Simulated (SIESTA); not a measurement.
Short convergence ladders for a (001) slab of LiF (cut from a parent of space group no. 225; 8 atoms in the cell)

```xyz
8
Lattice="2.8582 0.0000 0.0000 -2.8582 2.8582 0.0000 0.0000 0.0000 20.0631" Properties=species:S:1:pos:R:3 pbc="T T T"
F     -1.4291     1.4291     9.0210
F      0.0000     0.0000     7.0000
F     -1.4291     1.4291    13.0631
F      0.0000     0.0000    11.0421
Li     0.0000     0.0000     9.0210
Li    -1.4291     1.4291     7.0000
Li     0.0000     0.0000    13.0631
Li    -1.4291     1.4291    11.0421
```

Base method: GGA PBE, numerical atomic orbitals DZP, PseudoDojo PBE standard norm-conserving potentials (rewritten from UPF to PSML) run with SIESTA.

Base settings: XC.functional = GGA; XC.authors = PBE; potentials = PseudoDojo PBE standard; PAO.BasisSize = DZP; PAO.EnergyShift = 0.005 Ry; MeshCutoff = 400 Ry; kgrid.MonkhorstPack = 5 5 1; OccupationFunction = FD; ElectronicTemperature = 50 meV; PAO.Polarization.NonPerturbative = true.

Core times come from one kind of shared machine, to one figure; runs under 30 s give none.

**The vacuum**

The k-mesh stays at the base's, so the ladder's end is converged at best in this setting alone.

Only quantities that move along the ladder and can be compared are tabulated; forces are left out, as grid noise moves with the cell.

| vacuum between outermost atoms (Å) | free energy less the last step's (meV/atom) | gap on the mesh (eV) | core time / last (rough) |
|---|---|---|---|
| 3.0 | -25.93 | 7.327 | 2 |
| 5.0 | -4.39 | 6.058 | 1 |
| 7.0 | -0.48 | 6.268 | 2 |
| 10.0 | 0.04 | 6.772 | 1 |
| 14.0 | 0.00 | 6.772 | 0.9 |
| 30.0 | 0.00 | 6.772 | 1 |

Smallest vacuum between outermost atoms (Å) that holds the gap on the mesh within 0.02 eV of the last step, with all finer ones: 10.0; the step before is off by 0.50 eV. This holds for this basis only: its orbitals end at a finite range, so empty states that spread into the vacuum are poorly described, and a gap that no longer moves with the vacuum can still be far from the complete-basis one.

Smallest vacuum between outermost atoms (Å) that holds the free energy within 5 meV/atom of the last step, with all finer ones: 5.0; the step before is off by 26 meV/atom.

**The cutoff of the real-space grid**

The k-mesh stays at the base's, so the ladder's end is converged at best in this setting alone.

Only quantities that move along the ladder and can be compared are tabulated.

```tsv
MeshCutoff	free energy less the last step's (meV/atom)	core time / last (rough)
200 Ry (244 Ry used)	-2.66	0.1
240 Ry (317 Ry used)	-1.54	0.2
280 Ry (306 Ry used)	-2.28	0.3
400 Ry (487 Ry used)	-0.33	0.3
480 Ry (505 Ry used)	-0.25	0.4
800 Ry (828 Ry used)	0.00	1
```

Coarsest MeshCutoff that holds the free energy within 1 meV/atom of the last step, with all finer ones: 400 Ry (487 Ry used), at about 0.3 of the last step's time; the step before is off by 2.3 meV/atom.

On the base run: the starting cell has typed, rounded lattice constants, without a prior relaxation at this level. The slab is cut from that crystal, and its faces are unrelaxed. Its lattice was rescaled by up to half a per cent. Spin polarisation is off, as suits a closed-shell ionic slab with neutral faces; a gap of a slab can lie between surface states. Values carry the incompleteness of an atom-centred basis.
